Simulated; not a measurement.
An input for Ta(N,C) alloy cell Ta8CN7 (rock salt start):

Input:
```yaml
crystal:
  lattice:
    - [0.0, 4.436301806, 4.43630183]
    - [4.436301821, -0.000000002, 4.436301832]
    - [4.436301819, 4.436301806, 0.000000001]
  atoms:
    - { symbol: Ta, position: [-0.007847245, -0.007846145, 0.007847175] }
    - { symbol: Ta, position: [0.000007448, -0.000008614, 0.499993464] }
    - { symbol: Ta, position: [-0.00784439, 0.507844567, 0.007844273] }
    - { symbol: Ta, position: [-0.007846883, 0.507847154, 0.492153974] }
    - { symbol: Ta, position: [0.507846098, -0.007845878, 0.007847034] }
    - { symbol: Ta, position: [0.507848629, -0.007848422, 0.492151231] }
    - { symbol: Ta, position: [0.500007679, 0.499991253, -0.000006676] }
    - { symbol: Ta, position: [0.507845766, 0.507846906, 0.492154127] }
    - { symbol: N, position: [0.24999493, 0.250004796, 0.250004831] }
    - { symbol: N, position: [0.250000269, 0.249999523, 0.749999785] }
    - { symbol: N, position: [0.250000731, 0.74999988, 0.249998907] }
    - { symbol: N, position: [0.249995915, 0.750005311, 0.750004237] }
    - { symbol: N, position: [0.749995584, 0.250004861, 0.250004577] }
    - { symbol: N, position: [0.750000789, 0.249999859, 0.749998941] }
    - { symbol: C, position: [0.750000356, 0.749999514, 0.249999673] }
    - { symbol: N, position: [0.74999432, 0.750005434, 0.750004449] }
basis:
  ecutwfc: 420
  ecutrho_ratio: 4
  xc_grid: 2
kpoints:
  mp_grid: { grid: [5, 5, 5] }
hamiltonian:
  xc: pbe
  dispersion: none
  pseudopotentials: { kind: paw }
scf:
  n_extra_bands: 25
  occupations: { method: fermi_dirac, width: 0.05 }
output:
  forces: true
  stress: true
relax:
  f_tol: 0.03
  max_steps: 90
  cell: { stress_tol: 0.15 }
```

These are PBE (plane waves to 420 eV, PAW) values and carry that method's errors. Spin–orbit coupling is left out; the runs are not spin-polarised. Its k-point mesh 5×5×5, Fermi–Dirac width 0.05 eV.

**Question.** Write the closing report of this run, without the band table and long remarks, to eight decimals at most.

**Answer.** 
```
SCF converged after 8 iterations
Free energy (F): -82410.696680 eV
Harris-Foulkes:  -82410.696680 eV  (|F-HF|=2.91e-11)
Internal energy: -82410.651197 eV  (E = F + TS)
E sigma→0 (E₀):  -82410.673938 eV
Entropy (-TS):   -0.045483 eV (-2.843 meV/atom)
Fermi energy:    20.849246 eV
--- Per-component energies (eV) ---
  E_band       = -421.186010
  E_kinetic    = 3956.781550
  E_local      = -4737.144490  (includes V_loc(G=0)·N_el)
  E_nonlocal   = 460.029587
  E_hartree    = 1594.708409
  E_xc         = -2227.648501
  E_vxc        = -2242.408278  (∫ρ·V_xc dr)
  E_paw        = -68165.224321  (= ΣΔE_a)
  E_vpaw       = -1047.862998  (= ΣTr[D̂ρ^β])
  E_aug_tail   = 0.001801  (compensation charges beyond the density's cutoff)
  E_ewald      = -13292.155232
  E_smearing   = -0.045483  (= −TS)
  E_closure    = 0.000000  (closes the sum)
  Σ components = -82410.696680   (vs F -82410.696680, Δ=0.00e0)
--- Forces (eV/Å), atoms counted from 1 ---
  atom   1  Ta    -0.00215429     0.00000000    -0.00204321
  atom   2  Ta    -0.00563315    0.00000000    0.00000000
  atom   3  Ta     0.00118016    0.00000000     0.00000000
  atom   4  Ta    -0.00215429    -0.00204321    0.00000000
  atom   5  Ta    -0.00215429     0.00204321    0.00000000
  atom   6  Ta     0.00147458    0.00000000     0.00000000
  atom   7  Ta    -0.00563315    0.00000000    0.00000000
  atom   8  Ta    -0.00215429    0.00000000     0.00204321
  atom   9  N      0.00230385    -0.00213712     0.00000000
  atom  10  N     -0.00811787     0.00000000    0.00000000
  atom  11  N      0.00469031     0.00000000     0.00000000
  atom  12  N      0.00230385     0.00000000    -0.00213712
  atom  13  N      0.00230385    0.00000000     0.00213712
  atom  14  N      0.00469031     0.00000000     0.00000000
  atom  15  C      0.00675063     0.00000000     0.00000000
  atom  16  N      0.00230385     0.00213712     0.00000000
  max |Σ_I F_I| component: 5.67e-8 eV/Å
--- Stress (GPa, compression-positive) ---
        0.085679       0.000000       0.000000
        0.000000      -0.082440      0.000000
        0.000000       0.000000      -0.082440
  P = ⅓ Tr σ = -0.0264 GPa (-0.264 kbar)
--- Relaxed structure (15 steps of the walk, 14 accepted, 1 SCFs on fresh bases) ---
  F+E_penalty+E_count = -82410.69667984 eV   max|allowed force component| = 8.118e-3 eV/Å   (the final SCF, on the basis selected at the relaxed cell)
  cell:  # Å, volume = 173.5267 Å³
    - [0.0, 4.38496899, 4.38496899]
    - [4.51235409, 0.0, 4.38496899]
    - [4.51235409, 4.38496899, 0.0]
  atoms:
    - { symbol: Ta, position: [-0.01584630, 0.01077033, 0.01584630] }
    - { symbol: Ta, position: [0.01637114, -0.01637114, 0.48362886] }
    - { symbol: Ta, position: [0.00441522, 0.49558478, -0.00441522] }
    - { symbol: Ta, position: [-0.01584630, 0.51584630, 0.51077033] }
    - { symbol: Ta, position: [0.48922967, 0.01077033, 0.01584630] }
    - { symbol: Ta, position: [0.51328770, -0.01328770, 0.48671230] }
    - { symbol: Ta, position: [0.51637114, 0.48362886, -0.01637114] }
    - { symbol: Ta, position: [0.48922967, 0.51584630, 0.51077033] }
    - { symbol: N, position: [0.23798308, 0.26201692, 0.26604746] }
    - { symbol: N, position: [0.26290888, 0.23709112, 0.73709112] }
    - { symbol: N, position: [0.26846989, 0.73153011, 0.23153011] }
    - { symbol: N, position: [0.23798308, 0.76604746, 0.76201692] }
    - { symbol: N, position: [0.73395254, 0.26201692, 0.26604746] }
    - { symbol: N, position: [0.76846989, 0.23153011, 0.73153011] }
    - { symbol: C, position: [0.75906815, 0.74093185, 0.24093185] }
    - { symbol: N, position: [0.73395254, 0.76604746, 0.76201692] }
```

Cost: around 8 core-minutes (rough).
